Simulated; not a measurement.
In2HgTe4: band gap against strain

In2HgTe4 (I-4, 34.406 Å³/atom and stress up to 0.01 GPa in the relaxed cell, c along z) under an equal strain ε in the (001) plane with the normal axis free, as in a coherent film. PBEsol in a plane-wave DFT program (PAW, default set), 420 eV, 8×8×8 Γ-centred mesh, Fermi-Dirac smearing 0.05 eV; ions are relaxed, or left where forces stay under 0.02 eV/Å, within the symmetry of each cell. Gaps are the smallest over the k-mesh and a band path, without spin-orbit coupling; in all rows the valence edge lies at Γ and the conduction edge at Γ.

Here s stands for strain and Eg for gap.

```
strain (%)  gap (eV)
----------  --------
-3.00              ?
-2.25          0.437
-1.50          0.459
-0.75          0.479
0.00           0.497
```

The 4 complete rows are fitted with a straight line, Eg against s. Means: s -1.1250, Eg 0.4680. About the means, the sum of products is 0.075000 and the sum of squares of s is 2.8125; the slope is their ratio. Least squares gives Eg = 0.4980 + 0.02667·s. Residuals (row less fit): -0.0010, 0.0010, 0.0010, -0.0010; standard error 0.0014 (degrees of freedom: 2). Over these rows the gap moves by 2.67 ± 0.08 eV per unit strain.

Q: What does the fit predict for Eg at s = -3.00, and how far is the calculated value from it?

A: Eg = 0.4980 + 0.02667 × (-3.00) = 0.4180 eV. The calculation gives 0.411 eV, 0.0070 eV below the prediction (8.1 % of the range of Eg in the table). The row lies outside the fitted rows, so this is an extrapolation. From the scatter of the fitted rows alone, a prediction at this place has a standard error of 0.0022 eV, so the miss is 3.2 times that.

With Pb, Bi, Tl or Hg spin-orbit coupling changes such a gap by tenths of an eV. The start is a measured cell from the literature; how it stands against other phases or cation orders wasn't checked. Spin-orbit coupling is left out, which can shift this property for In2HgTe4. Rows are the converged runs of the series near zero and its far end; series whose fitted rows scatter by over a few per cent of the range, as at a crossing or softening among them, aren't shown in this form, nor equations of state whose B0' disagrees with the runs' pressures. Most that stay on the fit to the last digits aren't either.
